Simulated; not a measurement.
InHO2, pressure series

Base system: InHO₂ (space group Pnnm, No. 58; a cell from a computed database, its experimental status unchecked).

Space group Pnnm (No. 58); a = 4.521 Å, b = 5.282 Å, c = 3.287 Å, α = β = γ = 90.00°

```json
[
 {"atom": "In", "site": "2a", "symmetry": "..2/m", "x": "0.0000", "y": "0.0000", "z": "0.0000"},
 {"atom": "H", "site": "2c", "symmetry": "..2/m", "x": "0.0000", "y": "0.5000", "z": "0.0000"},
 {"atom": "O", "site": "4g", "symmetry": "..m", "x": "0.2210", "y": "0.3690", "z": "0.0000"}
]
```

Cell and atoms are relaxed at each pressure within Pnnm, which holds each H midway between two O atoms (a symmetric hydrogen bond); off-centre H was not tried.

The values are results of plane-wave PAW DFT at the PBEsol level (unnamed code 420 eV), spin-orbit coupling left out, not measurements.

| pressure (GPa) | volume per atom (Å³/atom) |
|---|---|
| -2 | 9.937 |
| -1 | 9.874 |
| 0 | 9.814 |
| 0.3 | 9.797 |
| 0.7 | 9.773 |
| 1.5 | ? |
| 3 | 9.645 |
| 7.5 | 9.419 |
| 10 | 9.305 |

Problem. Fit the third-order Birch–Murnaghan form P(V) = (3B₀/2)[(V₀/V)^(7/3) − (V₀/V)^(5/3)]·[1 + (3/4)(B₀′ − 4)((V₀/V)^(2/3) − 1)] (squares taken in P) to the rows shown and predict the withheld row.

Solution. Least squares on the printed values gives V₀ = 9.814 Å³/atom, B₀ = 166 GPa, B₀′ = 4.7; this predicts 9.728 Å³/atom, and the run gives 9.728 Å³/atom, in agreement.

Load acts through the strain it causes; cell and atoms are relaxed under it. Stability against distortions was not tested. Competing high-pressure phases were not computed.
